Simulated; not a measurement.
fcc Al (1 1 1) on wurtzite GaN (0 0 1), 1 Zn added to 3 surface sites at each interface (film strained to the substrate, faces as cut)

A periodic stack without vacuum, fcc Al (1 1 1) on wurtzite GaN (0 0 1), 1 Zn added to 3 surface sites at each interface (film strained to the substrate, faces as cut): substrate slab Ga18N18, film Al16Zn2, surface cells [[-1, 1], [-1, -2]] and [[0, -2], [2, 0]], film strained by -2.5 and -2.5 %, faces Ga/N and Al/Al as cut (like faces can put a slab off its formula).

The start was prepared with a machine-learned potential, and the result is one local minimum, with the in-plane cell held and forces under 0.04 eV/Å; the film can end far from its bulk form.

Calculation: PBE (plane waves to 420 eV, PAW). No spin–orbit coupling; the runs are not spin-polarised; PBE gaps are too small against experiment. Its k-point mesh 6×6×1, Fermi–Dirac width 0.05 eV.

```
Quantity                                                                                                                  Value
--------------------------------------------------------------------------------  ---------------------------------------------
interface area                                                                                                          26.9 Å²
period                                                                                                                  27.46 Å
gaps between the outermost planes at the two interfaces                                                        -0.01 and 1.36 Å
Ga–Zn contacts across the interfaces within 1.22 times the sum of covalent radii                                 6, mean 2.65 Å
Al–N contacts across the interfaces within 1.22 times the sum of covalent radii                                  6, mean 1.87 Å
N–Zn contacts across the interfaces within 1.22 times the sum of covalent radii                                  3, mean 1.94 Å
estimate of the barrier                                                           withheld, since the two interfaces are unlike
slope of the mean potential energy in the substrate                                                              -2.8 MV/cm × e
```

```yaml
crystal:
  lattice:
    - [5.57385, -0.00164, 0.08911]
    - [-2.78790, 4.82630, 0.10547]
    - [1.36621, -1.00447, 27.46550]
  atoms:
    - { symbol: Ga, position: [0.12961, 0.41884, 0.01998] }
    - { symbol: Ga, position: [0.52555, 0.19551, 0.02042] }
    - { symbol: Ga, position: [0.74645, 0.80192, 0.02004] }
    - { symbol: Ga, position: [0.43649, 0.47430, 0.11735] }
    - { symbol: Ga, position: [0.77019, 0.14081, 0.11735] }
    - { symbol: Ga, position: [0.10433, 0.80746, 0.11416] }
    - { symbol: N, position: [0.11083, 0.46988, 0.09326] }
    - { symbol: N, position: [0.44802, 0.14416, 0.09334] }
    - { symbol: N, position: [0.77368, 0.80668, 0.09325] }
    - { symbol: N, position: [0.41399, 0.47603, 0.18919] }
    - { symbol: N, position: [0.74740, 0.14260, 0.18919] }
    - { symbol: N, position: [0.08123, 0.80929, 0.18750] }
    - { symbol: Ga, position: [0.07363, 0.47833, 0.21179] }
    - { symbol: Ga, position: [0.40536, 0.14168, 0.21177] }
    - { symbol: Ga, position: [0.74202, 0.80994, 0.21179] }
    - { symbol: Ga, position: [0.37711, 0.47946, 0.30713] }
    - { symbol: Ga, position: [0.71050, 0.14591, 0.30713] }
    - { symbol: Ga, position: [0.04400, 0.81289, 0.30741] }
    - { symbol: N, position: [0.05095, 0.47922, 0.28401] }
    - { symbol: N, position: [0.38393, 0.14494, 0.28399] }
    - { symbol: N, position: [0.71830, 0.81198, 0.28401] }
    - { symbol: N, position: [0.35435, 0.48185, 0.37938] }
    - { symbol: N, position: [0.68785, 0.14774, 0.37938] }
    - { symbol: N, position: [0.02196, 0.81538, 0.37953] }
    - { symbol: Ga, position: [0.01310, 0.48183, 0.40265] }
    - { symbol: Ga, position: [0.34832, 0.15023, 0.40266] }
    - { symbol: Ga, position: [0.68116, 0.81505, 0.40265] }
    - { symbol: Ga, position: [0.31333, 0.49221, 0.49851] }
    - { symbol: Ga, position: [0.64415, 0.14079, 0.49854] }
    - { symbol: Ga, position: [0.99559, 0.82307, 0.49853] }
    - { symbol: N, position: [0.98693, 0.48201, 0.47485] }
    - { symbol: N, position: [0.32723, 0.15605, 0.47485] }
    - { symbol: N, position: [0.66092, 0.81583, 0.47485] }
    - { symbol: N, position: [0.27590, 0.47909, 0.57072] }
    - { symbol: N, position: [0.63701, 0.14353, 0.57079] }
    - { symbol: N, position: [0.97274, 0.84047, 0.57079] }
    - { symbol: Al, position: [0.96220, 0.74060, 0.63725] }
    - { symbol: Al, position: [0.35652, 0.59393, 0.63711] }
    - { symbol: Al, position: [0.95714, 0.15493, 0.58607] }
    - { symbol: Al, position: [0.50329, 0.13457, 0.63713] }
    - { symbol: Al, position: [0.24072, 0.31096, 0.72133] }
    - { symbol: Al, position: [0.75992, 0.33296, 0.72150] }
    - { symbol: Al, position: [0.24520, 0.82495, 0.72563] }
    - { symbol: Al, position: [0.73798, 0.82939, 0.72147] }
    - { symbol: Al, position: [0.55244, 0.99573, 0.81004] }
    - { symbol: Al, position: [0.04932, 0.99193, 0.81003] }
    - { symbol: Al, position: [0.55238, 0.49250, 0.80592] }
    - { symbol: Al, position: [0.05263, 0.49128, 0.80995] }
    - { symbol: Al, position: [0.84969, 0.65746, 0.89426] }
    - { symbol: Al, position: [0.36177, 0.65727, 0.89429] }
    - { symbol: Al, position: [0.85765, 0.16232, 0.89834] }
    - { symbol: Al, position: [0.36084, 0.16624, 0.89548] }
    - { symbol: Zn, position: [0.62876, 0.48780, 0.57043] }
    - { symbol: Zn, position: [0.15715, 0.81408, 0.97037] }
```
